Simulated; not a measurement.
Start of a relaxation of Pb-slab on SnS2 (a run towards one local minimum of the spacing) (SnS2 octahedral (1T); facing Pb atop S, held by symmetry; layers strained to one cell):

```
CELL_PARAMETERS angstrom
      3.66429     0.00000     0.00000
     -1.83214     3.17337     0.00000
      0.00000     0.00000    32.45100
ATOMIC_POSITIONS crystal
  S  0.66667 0.33333 0.27734
  Sn 0.00000 0.00000 0.32295
  S  0.33333 0.66667 0.36856
  Pb 0.33333 0.66667 0.45792
  Pb 0.66667 0.33333 0.54617
  Pb 0.00000 0.00000 0.63441
  Pb 0.33333 0.66667 0.72266
```

These are PBE+D3(BJ) (plane waves to 420 eV, PAW) values and carry that method's errors. No spin–orbit coupling. Its k-point mesh 15×15×1, Fermi–Dirac width 0.05 eV. A dipole correction is on.

Held fixed: the whole cell; x and y of atoms 6, 7 are held; free forces relaxed under 0.012 eV/Å.

Question: What does it relax into, and how much energy is released?

Answer: The energy falls by 0.076 eV, and the end has space group P3m1, which the start had and the run cannot lower; the largest move of an atom within the cell is 0.216 Å (Pb5).

```
CELL_PARAMETERS angstrom
      3.66429     0.00000     0.00000
     -1.83214     3.17337     0.00000
      0.00000     0.00000    32.45100
ATOMIC_POSITIONS crystal
  S  0.66667 0.33333 0.27333
  Sn 0.00000 0.00000 0.31876
  S  0.33333 0.66667 0.36603
  Pb 0.33333 0.66667 0.46077
  Pb 0.66667 0.33333 0.55281
  Pb 0.00000 0.00000 0.63653
  Pb 0.33333 0.66667 0.72178
```
